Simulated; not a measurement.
The slab is alpha-Al2O3(0001), fully hydroxylated, (sqrt3 x sqrt3)R30 cell, 3 oxygen layers, lowest OH layer fixed; cell 8.3 x 8.3 Å at 120°; about 4 Å thick over the host's atoms, 18 atoms held. Calculation: PBE-D3(BJ) (plane waves to 420 eV, PAW). Sampling: 1x1x1 k points. The slab states were run without spin polarisation. No spin-orbit coupling. No Hubbard U. A thicker slab, a larger cell or a denser mesh can move such energies by a tenth of an eV or more. No zero-point or entropy terms are included. Each state was relaxed from one prepared geometry.

One TaCl5 a cell is brought to alpha-Al2O3(0001). Relaxed result near the molecule:

```
atom     x (Å)   y (Å)   z (Å)
------  ------  ------  ------
O(1)    -1.572   2.864   6.112
O(4)    -6.178   0.119   6.095
O(5)    -1.546   0.043   6.104
O(7)    -3.737   1.613   6.893
O(8)    -6.438   2.848   6.099
H(48)   -6.336   5.188   7.102
H(51)   -3.553   4.446   7.101
H(52)   -5.909   0.047   7.034
H(53)   -1.456  -0.023   7.071
H(54)   -1.461   4.942   7.050
H(55)   -4.103   2.505   6.620
H(56)   -6.330   2.937   7.062
Ta(a0)  -3.753   1.615   9.007
Cl(a1)  -2.243   3.418   9.028
Cl(a2)  -3.786   1.648  11.314
Cl(a3)  -5.476  -0.014   9.049
Cl(a4)  -2.151  -0.091   9.035
Cl(a5)  -5.474   3.313   8.927
```

Q: What is the adsorption energy against the free TaCl5 and the slab before, and how much of it is dispersion?

A: -1.13 eV (negative: bound); the D3 term gives -1.02 eV of it. Bonds to the surface: O(7)-Ta(a0) 2.11 Å.

Here TaCl5 is the monomer.
